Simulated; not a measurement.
# Phonon-limited transport in ScGe (Cmcm)

Data:

```xyz
4
Lattice="1.9859 -5.0022 0.0000 1.9859 5.0022 0.0000 0.0000 0.0000 3.7385" Properties=species:S:1:pos:R:3 pbc="T T T"
Sc     1.9859    -3.6356     2.8039
Sc     1.9859     3.6356     0.9346
Ge     1.9859    -0.8972     2.8039
Ge     1.9859     0.8972     0.9346
```

All values below come from PBEsol, DFPT electron-phonon coupling, linearised Boltzmann equation (plane waves, PAW, scalar-relativistic). How the cell was made: relaxed with this functional, without spin-orbit coupling.

- resistivity at 300 K = 57 (x), 30 (y), 10.2 (z) μΩ·cm
- electron mean free path at 300 K (weighted by the current that each state carries) = 8.7 (x), 9.5 (y), 7.8 (z) nm
- electron-phonon coupling λ = 0.24
- transport coupling λ_tr = 0.26 (x), 0.25 (y), 0.28 (z)
- logarithmic mean phonon energy = 20 meV
- density of states at the Fermi level = 0.99 states/(eV·spin·cell)
- Tc for μ* = 0.10 (anisotropic Eliashberg) = below 1 K
- Tc for μ* = 0.13 (anisotropic Eliashberg) = below 1 K

A metal at this level (no band gap). Only scattering by harmonic phonons is included (no impurities, grain boundaries, electron-electron scattering or thermal expansion). Spin-orbit coupling is left out. Halving the electron mesh (24x24x24) moves the resistivity by up to 3 % at 300 K, the mean free path by up to 2 %, the coupling by up to 3 %. Smearing 0.20 eV; phonons on a 4x4x4 q mesh, which this run doesn't test and which matters most at low temperature. Tc comes from the anisotropic Migdal-Eliashberg equations with μ*, a chosen number, referred to 23 meV.
